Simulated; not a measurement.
The reference is Li2Se in the anti-fluorite structure (space group Fm-3m, No. 225).

```yaml
crystal:
  lattice:
    - [0.00000, 3.00315, 3.00315]
    - [3.00315, 0.00000, 3.00315]
    - [3.00315, 3.00315, 0.00000]
  atoms:
    - { symbol: Li, position: [0.25000, 0.25000, 0.25000] }
    - { symbol: Li, position: [0.75000, 0.75000, 0.75000] }
    - { symbol: Se, position: [0.00000, 0.00000, 0.00000] }
```

Cartesian axes are those of the cell as printed.

Method: PBE, scalar-relativistic without spin-orbit coupling.

For the base:

| Quantity | Result |
|---|---|
| Electron mass | 0.63 mₑ along k, 0.32 mₑ across (at X) |
| Valley order | X along ⟨100⟩ 2.98 eV; Γ 3.38 eV |

Now apply this change: the cell is compressed by 0.50 % along z with no lateral relaxation, atoms relaxed at fixed cell.

What does the calculation give for the electron mass, hole mass, stress and valley order after the change?

The electron mass goes from 0.63 mₑ along k, 0.32 mₑ across (at X) to 0.62 mₑ along k, 0.32 mₑ across (at X); the hole mass is 0.36 mₑ along z, 0.82 mₑ across (at Γ); the stress (xx, yy, zz, yz, xz, xy; compression positive) comes out as (0.09, 0.09, 0.34, 0.00, 0.00, 0.00) GPa; the valley order (the lowest conduction-band minima on the path, energy above the VBM, named in the base's zone) goes from X along ⟨100⟩ 2.98 eV; Γ 3.38 eV to X along [001] 2.95 eV; X along [100] 2.97 eV; Γ 3.39 eV.

The levels and masses belong to the bands next to the band gap. The cells carry an imposed strain or load. Masses are band curvatures over ±0.01 Å⁻¹ around the edge. Along k means along the line from Γ to the band edge. Stability against distortions was not tested.
